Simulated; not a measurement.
The parent structure is ZrSnO3 in the cubic perovskite structure, with Sn on the 12-coordinate A site and Zr on the octahedral B site (SnZrO3 in the usual A-B order; space group Pm-3m, No. 221; a = 4.1287 Å; a hypothetical phase, not in the database extracts checked).

Perturbation: an isotropic linear strain of −4.76 %, atoms relaxed at fixed cell.

Levels (PAW): PBEsol (420 eV, scalar-relativistic without spin-orbit coupling); r2SCAN (500 eV, no spin-orbit coupling).

The geometry is relaxed with PBEsol.

```
Item                        Value
--------------------  -----------
PBEsol band gap           1.56 eV
PBEsol pressure         34.06 GPa
PBEsol gap character  direct at X
```

Question: How does going to r2SCAN change the band gap, pressure and gap character?

Answer: The band gap goes up by 0.42 eV (1.56 eV → 1.98 eV); the pressure increases by 4.27 GPa (34.06 GPa → 38.33 GPa); the gap character remains direct at X.

Single points use the geometry relaxed with PBEsol. Their cutoffs differ, which shifts pressures a little. No phonon test of stability was made. Many cubic perovskites are stable only at high temperature; tilts and polar distortions were not tested.
